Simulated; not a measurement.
Consider a 16-atom cell of (Cd,Sn)S started in the rock salt structure, site fractions Cd 0.500, Sn 0.500, short-range order 0.00 among the nearest mixed sites of the first mixed sublattice (0 is random, a negative value favours unlike neighbours), space group Fd-3m at the end, an ordered arrangement that its symmetry holds. Its start:

```yaml
crystal:
  lattice:
    - [0.00000, 5.67116, 5.67116]
    - [5.67116, 0.00000, 5.67116]
    - [5.67116, 5.67116, 0.00000]
  atoms:
    - { symbol: Cd, position: [0.00000, 0.00000, 0.00000] }
    - { symbol: Cd, position: [0.00000, 0.00000, 0.50000] }
    - { symbol: Sn, position: [0.00000, 0.50000, 0.00000] }
    - { symbol: Cd, position: [0.00000, 0.50000, 0.50000] }
    - { symbol: Sn, position: [0.50000, 0.00000, 0.00000] }
    - { symbol: Cd, position: [0.50000, 0.00000, 0.50000] }
    - { symbol: Sn, position: [0.50000, 0.50000, 0.00000] }
    - { symbol: Sn, position: [0.50000, 0.50000, 0.50000] }
    - { symbol: S, position: [0.24178, 0.24178, 0.27466] }
    - { symbol: S, position: [0.24178, 0.24178, 0.74178] }
    - { symbol: S, position: [0.22534, 0.75822, 0.25822] }
    - { symbol: S, position: [0.24178, 0.77466, 0.74178] }
    - { symbol: S, position: [0.75822, 0.22534, 0.25822] }
    - { symbol: S, position: [0.77466, 0.24178, 0.74178] }
    - { symbol: S, position: [0.75822, 0.75822, 0.25822] }
    - { symbol: S, position: [0.75822, 0.75822, 0.72534] }
```

Method: PBE (plane waves to 420 eV, PAW). Scalar-relativistic, without spin–orbit coupling. Its k-point mesh 4×4×4, Fermi–Dirac width 0.01 eV.

Problem. Predict the alloy's volume, bond lengths and gap.

Solution. 
| Item | Value |
|---|---|
| volume per atom | 22.96 Å³ |
| Cd–S bonds (within 1.22 times the sum of covalent radii) | 2.778 Å on average, from 2.778 to 2.778 (24) |
| S–Sn bonds (within 1.22 times the sum of covalent radii) | 2.910 Å on average, from 2.910 to 2.910 (24) |
| PBE gap over the mesh and listed points off it | 0.66 eV |
